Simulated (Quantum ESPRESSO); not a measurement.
Quantum ESPRESSO is run on SrCa3 (I4/mmm, 4 atoms in the cell), and the run fails. The aim is a self-consistent single point with DFT, LDA (PZ), plane waves, GBRV 1.5 ultrasoft (LDA) pseudopotentials.

Cell that was meant: a = 6.9648 Å, b = 6.9648 Å, c = 6.9648 Å, α = 71.18°, β = 48.60°, γ = 48.60°.

Part of the input:

```fortran
 occupations = 'smearing'
 smearing = 'mp'
 degauss = 0.0073499
 input_dft = 'tb09'
/
&ELECTRONS
 conv_thr = 1.0d-9
```

Output, abridged:

```
 %%%%%%%%%%%%%%%%%%%%%%%%%%%%%%%%%%%%%%%%%%%%%%%%%%%%%%%%%%%%%%%%%%%%%%%%%%%%%%
     Error in routine set_dft_from_name (2):
     libxc needed for this functional
 %%%%%%%%%%%%%%%%%%%%%%%%%%%%%%%%%%%%%%%%%%%%%%%%%%%%%%%%%%%%%%%%%%%%%%%%%%%%%%

     stopping ...
```

Q: Read the log: what does the program object to, and what is the fix?

A: The fault is a functional that needs a library missing from this build. The functional is available through Libxc alone, and this build has none. To fix it, remove the `input_dft` line, so that the LDA of the pseudopotential files is used. A build with Libxc would know the name, but would not give the LDA run that is the aim here. The program stopped before any SCF iteration.

The sound input it was made from differs as follows (other fixes are possible):
```diff
- input_dft = 'tb09'
```

With that input, the run converged in 11 iterations: free energy E − TS -4012.5294 eV; Fermi level (on the code's own zero) 4.66 eV; pressure -1.97 GPa (DFT, LDA (PZ), plane waves, GBRV 1.5 ultrasoft (LDA) pseudopotentials).

On the sound input: the starting cell comes from a database of computed structures (which also holds hypothetical and non-ambient phases and stackings), without a prior relaxation at this level.
